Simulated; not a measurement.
```xyz
28
Lattice="4.3817 0.0000 0.0000 0.0000 4.3817 0.0000 0.0000 0.0000 45.7688" Properties=species:S:1:pos:R:3 pbc="T T T"
Cd     0.0000     0.0000     0.1785
Se     2.1908     0.0000     1.7340
Cd     2.1908     2.1908     3.2904
Se     0.0000     2.1908     4.8397
Cd     0.0000     0.0000     6.3911
Se     2.1908     0.0000     7.9403
Cd     2.1908     2.1908     9.4913
Se     0.0000     2.1908    11.0416
Cd     0.0000     0.0000    12.5931
Se     2.1908     0.0000    14.1444
Cd     2.1908     2.1908    15.6957
Se     0.0000     2.1908    17.2472
Cd     0.0000     0.0000    18.7975
Se     2.1908     0.0000    20.3485
Cd     2.1908     2.1908    21.8978
Se     0.0000     2.1908    23.4491
Cd     0.0000     0.0000    24.9984
Se     2.1908     0.0000    26.5548
Cd     2.1908     2.1908    28.1103
Te     0.0000     2.1908    29.8946
Cd     0.0000     0.0000    31.6741
Te     2.1908     0.0000    33.4591
Cd     2.1908     2.1908    35.2435
Te     0.0000     2.1908    37.0288
Cd     0.0000     0.0000    38.8141
Te     2.1908     0.0000    40.5985
Cd     2.1908     2.1908    42.3835
Te     0.0000     2.1908    44.1630
```

Values marked by level come from PBE (plane waves to 420 eV, PAW); r2SCAN (plane waves to 500 eV, PAW). Geometries and values that name no level are of the first. Scalar-relativistic, without spin–orbit coupling; with elements this heavy it can move edges by tenths of an eV. Its k-point mesh 6×6×1, Fermi–Dirac width 0.01 eV.

**Question.** This cell holds two materials in layers. Name them, and give its gap and band alignment.

**Answer.** A (001) superlattice of 9 double layers of CdSe and 5 of CdTe (both in the zinc blende type), in-plane lattice that of CdSe; the cell holds Cd14Se9Te5 (CdSe held in this type, which need not be the stable form). Offsets are the edge of CdTe less that of CdSe.
- strain of bulk CdTe held on this lattice, in plane and along the normal: -6.36 %, then +7.93 %
- PBE gap of the superlattice over the mesh and listed points off it: 0.09 eV
- r2SCAN gap of the superlattice over the mesh and listed points off it: 0.50 eV
- valence offset (r2SCAN): +0.71 eV
- conduction offset (r2SCAN): +0.71 eV
- alignment (r2SCAN): type II (staggered)
